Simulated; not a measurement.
Start from Rb in the bcc (W type) structure (space group Im-3m, No. 229; a = 5.671 Å).

(Cell as relaxed with PBE.)

Levels (PAW, earlier PAW set): PBE (420 eV, no spin-orbit coupling); r2SCAN (500 eV, no spin-orbit coupling).

Each level relaxes its own structure.

| base | PBE | r2SCAN |
|---|---|---|
| volume per atom | 91.19 Å³ | 95.00 Å³ |
| lattice parameter a | 5.671 Å | 5.749 Å |
| band gap | zero | zero |

Modification: Li replaces 66.7 % of the Rb, ordered in a cell of 3 atoms (starting symmetry I4/mmm) and fully relaxed.

| quantity | PBE | r2SCAN |
|---|---|---|
| mixing energy (to 0.01 eV only: unlike meshes or grids) | +0.15 eV/atom | ___ |
| volume per atom | 39.80 Å³ | ___ |

Problem. Predict the r2SCAN column.

Solution. 
- mixing energy (to 0.01 eV only: unlike meshes or grids), r2SCAN: +0.14 eV/atom
- volume per atom, r2SCAN: 40.97 Å³

PBE's volume per atom lies 1.17 Å³ below r2SCAN's (2.9 %). Neither level is exact; r2SCAN is the comparison here, not a measurement.

These are small ordered cells, not random alloys; other orderings at the same x differ. Whether these cells are dynamically stable was not tested. The final runs are not spin-polarised. An odd electron count without spin: RbLi2.
